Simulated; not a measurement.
## A computed series for PbBrF: point defects

Consider a 12-atom supercell of PbBrF (space group P4/nmm, No. 129; a = 4.146 Å, c = 7.558 Å) at its relaxed geometry.

One neutral defect a cell, atoms relaxed at fixed cell.

Calculations: PBEsol/PAW, spin-orbit coupling left out.

```csv
variant,pressure,largest displacement of a host atom from its site in the perfect cell
perfect supercell,0.0 GPa,–
Pb interstitial (started 2.18 Å from the nearest host atom),11.3 GPa,0.73 Å
I on a Br site,(withheld),(withheld)
F vacancy,-0.4 GPa,0.03 Å
"F on a Br site (antisite), symmetric start",-0.7 GPa,0.42 Å
"Ge on a Pb site, symmetric start",-1.3 GPa,0.21 Å
```

Complete the table.


- I on a Br site, pressure: 1.9 GPa
- I on a Br site, largest displacement of a host atom from its site in the perfect cell: 0.06 Å

PbBrF itself is closed-shell and non-magnetic; the defect cells were run spin-polarised from small starting moments. In so small a cell the defect repeats every few ångströms: this is an ordered compound, not a dilute defect. A case with no gap was solved on a k-mesh chosen for an insulator, which is coarse for it. Defects with a symmetric start kept the site's symmetry and may sit on a saddle; the others started slightly shaken. Seeded moments were not kept for Pb interstitial (started 2.18 Å from the nearest host atom), I on a Br site, F on a Br site (antisite) and Ge on a Pb site.
